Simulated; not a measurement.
Step 2 of the relaxation of Te on the S site in monolayer 1H WS2, charge 0: positions (Å) and forces (eV/Å). The numbers are results of PBE, PAW (plane waves to 420 eV), not measurements. 3×3×1 Γ-centred k-points, no spin polarisation. The relaxation began from host sites, with small random moves.

```
48
Lattice="12.7496 0.0000 0.0000 -6.3748 11.0415 0.0000 0.0000 0.0000 20.0000" Properties=species:S:1:pos:R:3:forces:R:3 pbc="T T T"
W     -0.0255     1.8807     9.9748   -0.5309   -0.2850   -0.7035
Te     1.6074     0.9598    11.7589   -0.0865   -0.3491    3.0733
S      1.6369     0.9166     8.4139   -0.5345    0.0402    0.2461
W     -1.5927     4.5976     9.9996    0.2421    0.0573    0.1379
S      0.0407     3.6723    11.5746   -0.6019    0.3644   -0.0495
S      0.0044     3.6862     8.4192   -0.0410    0.2918   -0.1648
W     -3.1909     7.3572    10.0015    0.0378    0.1142    0.0971
S     -1.5987     6.4372    11.5751    0.0422    0.0185   -0.0540
S     -1.5891     6.4451     8.4321   -0.0599   -0.0639    0.0198
W     -4.8118    10.0918     9.9770    0.4690   -0.5216   -0.5840
S     -3.2290     9.2206    11.5695    0.4156   -0.3081   -0.1508
S     -3.1826     9.2002     8.4352   -0.0011   -0.0843   -0.1396
W      3.2456     1.8399     9.9536    0.1004    1.0559   -0.2385
S      4.7812     0.9558    11.5505    0.2851   -0.4339    0.2927
S      4.7981     0.9102     8.4239    0.3161   -0.1735   -0.4054
W      1.5908     4.6057     9.9977    0.0994    0.0586   -0.1840
S      3.2017     3.7205    11.5494    0.0187   -0.4092    0.0681
S      3.1866     3.6792     8.4253    0.0521    0.2859   -0.2421
W      0.0032     7.3614    10.0035   -0.1421   -0.0638    0.0123
S      1.5914     6.4382    11.5768    0.0616    0.0654   -0.0717
S      1.5896     6.4373     8.4301    0.0585    0.1106   -0.0351
W     -1.5907    10.1237     9.9969   -0.1173   -0.0005    0.2796
S     -0.0047     9.1955    11.5715   -0.0290    0.0796    0.0513
S     -0.0063     9.1981     8.4289    0.0799    0.0057    0.0159
W      6.3761     1.8428    10.0013    0.1644    0.0207   -0.2170
S      7.9608     0.9189    11.5723    0.0552    0.0245    0.0065
S      7.9622     0.9204     8.4281    0.0776   -0.0395    0.0203
W      4.7824     4.6054     9.9957    0.2467    0.1028   -0.2482
S      6.3790     3.6776    11.5702   -0.0538    0.1150    0.0061
S      6.3817     3.6805     8.4297   -0.0368    0.0392   -0.0558
W      3.1877     7.3654     9.9987   -0.1078   -0.1284    0.0115
S      4.7800     6.4353    11.5681    0.0295    0.0867   -0.0232
S      4.7796     6.4458     8.4224   -0.0123   -0.0242    0.0212
W      1.5898    10.1207    10.0051   -0.0635   -0.0277   -0.1176
S      3.1807     9.1980    11.5727    0.0511    0.0180    0.0102
S      3.1802     9.2043     8.4316    0.0111   -0.0009   -0.0470
W      9.5608     1.8390     9.9982   -0.2938    0.0307   -0.1717
S     11.1109     0.9201    11.5632    0.4550    0.0144   -0.0105
S     11.1592     0.9204     8.4270   -0.1745   -0.1312   -0.1209
W      7.9678     4.6051     9.9997    0.0709   -0.1068    0.0892
S      9.5606     3.6745    11.5688    0.0268    0.0619    0.0260
S      9.5666     3.6784     8.4338   -0.0580    0.0531   -0.0863
W      6.3788     7.3581     9.9948   -0.1833   -0.2772   -0.0739
S      7.9659     6.4432    11.5773    0.0354   -0.0602   -0.0510
S      7.9675     6.4386     8.4331    0.0909    0.0066   -0.1371
W      4.7785    10.1120     9.9984   -0.0356    0.0627    0.0655
S      6.3759     9.1554    11.5629   -0.2179    0.3671    0.1405
S      6.3645     9.1929     8.4259   -0.2117   -0.0629   -0.3019
```

The cell's energy here lies 0.47 eV above the relaxed end, reached after 5 steps.
